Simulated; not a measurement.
TaN: x(Sb) = 0.333, 12 atoms, Imma

Take TaN (space group P6/mmm, No. 191; a = 5.2017 Å, c = 2.9061 Å) as the base.

The other end (x = 1) is TaSb (space group P6/mmm, No. 191; a hypothetical phase, not in the database extracts checked): 22.90 Å³/atom, gap zero; this end may not be an ambient phase.

It is then changed as follows: Sb replaces 33.3 % of the N, ordered in a cell of 12 atoms (starting symmetry Imma) and fully relaxed.

The values are results of PBEsol (PAW, scalar-relativistic without spin-orbit coupling), not measurements. Settings: 11×11×11 k-points, 0.05 eV Fermi–Dirac smearing, for the changed cell.

The volume per atom rises by 5.56 Å³ (11.35 Å³ → 16.91 Å³) and the density shrinks by 2.92 g/cm³ to 11.34 g/cm³. The band gap remains zero and the mixing energy comes out as +0.31 eV/atom (to 0.01 eV only: unlike meshes or grids) (against an end that may be hypothetical). The deviation of the volume from the linear (Vegard-type) interpolation amounts to +11.2 %.

These are small ordered cells, not random alloys; other orderings at the same x differ. With Sb and Ta present, leaving out spin-orbit coupling can change the band edges. Whether these cells are dynamically stable was not tested. All final runs are without spin polarisation. TaSb changed shape or symmetry markedly on relaxing and may have left the parent's structure type. The mixed cell also rearranged strongly: some of its N atoms keep only two near Ta neighbours, against four in TaN, so its volume and mixing energy are not those of a simple substitution in the parent's structure. TaSb has a high density of states at the Fermi level and may be magnetic at this level. The base is the CoSn-type structure of ε-TaN, the phase commonly reported at ambient conditions.
